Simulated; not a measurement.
Cell and atoms of amorphous silicon nitride (Si$_{30}$N$_{40}$):

```
N4Si3
1.0
    9.24741     0.02024    -0.39184
    0.02024     8.81260    -0.17746
   -0.39184    -0.17746     9.60828
Si N
30 40
Direct
  0.96094   0.61415   0.08426
  0.86150   0.75713   0.63107
  0.75322   0.04020   0.45905
  0.30107   0.17488   0.71759
  0.35328   0.05569   0.18029
  0.79745   0.39779   0.56224
  0.50690   0.26415   0.50492
  0.74765   0.96108   0.83003
  0.95341   0.19487   0.77329
  0.22572   0.57701   0.26655
  0.48622   0.64029   0.12998
  0.98503   0.57958   0.39726
  0.24222   0.43547   0.52228
  0.82351   0.37619   0.90347
  0.99747   0.21051   0.39656
  0.14422   0.89099   0.33621
  0.75078   0.77457   0.31829
  0.67807   0.66009   0.89119
  0.63059   0.11981   0.00318
  0.12034   0.97952   0.61720
  0.38174   0.28721   0.05655
  0.51424   0.58718   0.43152
  0.44540   0.87716   0.92676
  0.15740   0.69797   0.77978
  0.51142   0.40072   0.88787
  0.06951   0.28761   0.11211
  0.42535   0.93555   0.50257
  0.89628   0.01328   0.16148
  0.40885   0.65220   0.69700
  0.18931   0.80787   0.06033
  0.55062   0.54588   0.78439
  0.56702   0.08074   0.49323
  0.35039   0.48713   0.38304
  0.30890   0.69171   0.16062
  0.50734   0.15138   0.13005
  0.31340   0.94422   0.02979
  0.08791   0.48200   0.15619
  0.97891   0.27276   0.94801
  0.77427   0.84623   0.49397
  0.58647   0.66799   0.29243
  0.85439   0.36242   0.72971
  0.79446   0.01677   0.00685
  0.36834   0.27236   0.86853
  0.06079   0.89511   0.16567
  0.35083   0.28636   0.58115
  0.66299   0.29101   0.92867
  0.04636   0.81165   0.67035
  0.46075   0.46141   0.05446
  0.55999   0.00258   0.86019
  0.77040   0.96662   0.27690
  0.61115   0.42332   0.50163
  0.31279   0.99499   0.62847
  0.81168   0.55376   0.97844
  0.33242   0.77037   0.81432
  0.76065   0.77110   0.77994
  0.96496   0.19038   0.21859
  0.11667   0.14905   0.71583
  0.83930   0.05130   0.71672
  0.87573   0.57641   0.53719
  0.87882   0.64893   0.25077
  0.32779   0.96017   0.33542
  0.13725   0.69951   0.38401
  0.07972   0.69739   0.94470
  0.83466   0.22443   0.46914
  0.46923   0.73834   0.54809
  0.24520   0.22167   0.14519
  0.07596   0.39289   0.43471
  0.24117   0.55599   0.66764
  0.06196   0.02402   0.44567
  0.56844   0.74924   0.01160
```

Methods: PBE, scalar-relativistic without spin-orbit coupling; r2SCAN, scalar-relativistic without spin-orbit coupling; HSE06, scalar-relativistic without spin-orbit coupling. Neutral PBE cell, which sets geometry, pressure and energy: sampling: a 2×2×2 Γ-centred mesh; Fermi-Dirac width 0.02 eV; no spin polarisation. Exact exchange is cut at the faces of this 9 Å cell, which leaves hybrid gaps a finite-size error.

Preparation: random packing, a CHGNet melt and quench, and a DFT relaxation. N atoms were pushed apart under 1.9 Å during the dynamics, to hinder bonds among them. The hot cell started wider than the set density and was brought back towards it in steps. It is the lowest in DFT energy of 2 quenches. It is a model cell: composition and starting density were chosen by hand, and all elements were melted together. No dispersion term was used. Its density started from a set value of 2.93 and ended at 2.98 g/cm³. The simulated quench (nominally 91 K/ps over its main leg) is rapid and tends to freeze in more defects than a deposited or slowly cooled glass has. One small periodic cell is one sample of the glass; other quenches scatter about these values. Volume and shape were free in the relaxation.

Give the pressure, the energy against reference phases and the spacing of the highest filled and lowest empty levels.


```yaml
Pressure on a 2×2×2 Γ-centred mesh: 0.09 GPa
Largest force and stress component on that mesh (the relaxation ran on the zone centre alone): 0.19 eV/Å and 0.1 GPa
Energy relative to beta Si3N4 (lowest mix at this level among the phases computed, not always the ambient ones): 289 meV/atom
Gap between localised states on a 2×2×2 Γ-centred mesh (PBE): 2.42 eV
Gap between localised states at the zone centre (PBE): 2.46 eV
Gap between localised states at the zone centre (r2SCAN): 2.86 eV
Gap between localised states at the zone centre (HSE06): 3.75 eV
Distance between the nearest levels spread over more than a fifth of the atoms or a third of the atoms of their main element (six at least) (PBE, zone centre): 2.92 eV
```

At PBE and the zone centre, how localised are the states just below and above the Fermi level (participation number: the atoms over which a state spreads)?

The highest filled state is spread over 4.3 atoms' worth, largest on N58, with weights by element (charge in smoothed Voronoi cells) N 0.89, Si 0.11. The lowest empty state is spread over 5.7 atoms' worth, largest on Si7, with weights by element (charge in smoothed Voronoi cells) Si 0.56, N 0.44.

At PBE the levels at both edges of the gap are localised (band-tail or defect states), and the nearest spread-out levels lie 2.9 eV apart at the zone centre.

Cut-offs for bonds: Si-Si 2.60 Å, Si-N 2.08 Å, N-N 1.70 Å. Two cations that share two anions don't count as bonded, nor two that share one unless they lie closer than Si-Si 2.38 Å.

Added carriers, by PBE, scalar-relativistic without spin-orbit coupling run with an electronic-structure code on the zone centre alone. Charged cells keep the cell fixed and stand in a uniform background, with no image correction, at a width of 0.01 eV; where the count is odd the moment is locked at 1 μB, unless the neutral cell bore moments. Each starts from the undistorted neutral geometry alone. PBE's self-interaction favours spread-out carriers, so it can miss traps that a hybrid finds.

What happens at PBE when the cell takes an extra electron and the atoms relax?

Relaxation lowers the charged cell by 0.98 eV. The largest moves are Si7 0.41 Å, N32 0.08 Å, Si6 0.08 Å, Si5 0.06 Å. The level that holds the added charge spreads over 5.1 atoms' worth, most on Si7 (weight 0.41): a localised (trapped) carrier, which neighbours of that atom can share. No bond crosses its cut-off with a change of over 0.15 Å. Made neutral again at that geometry, the cell lies +0.75 eV from the neutral start.

What happens at PBE when the cell takes a hole and the atoms relax?

Relaxation lowers the charged cell by 0.17 eV. The largest moves are Si3 0.12 Å, Si9 0.11 Å, N41 0.11 Å, N58 0.09 Å. The level that was emptied spreads over 3.7 atoms' worth, most on N58 (weight 0.47): a localised (trapped) carrier, which neighbours of that atom can share. No bond crosses its cut-off with a change of over 0.15 Å. Made neutral again at that geometry, the cell lies +0.49 eV from the neutral start.

A PBE run started with 1 μB on atoms that lack a bond or may hold spare charge lost its moments; other starts weren't tried.
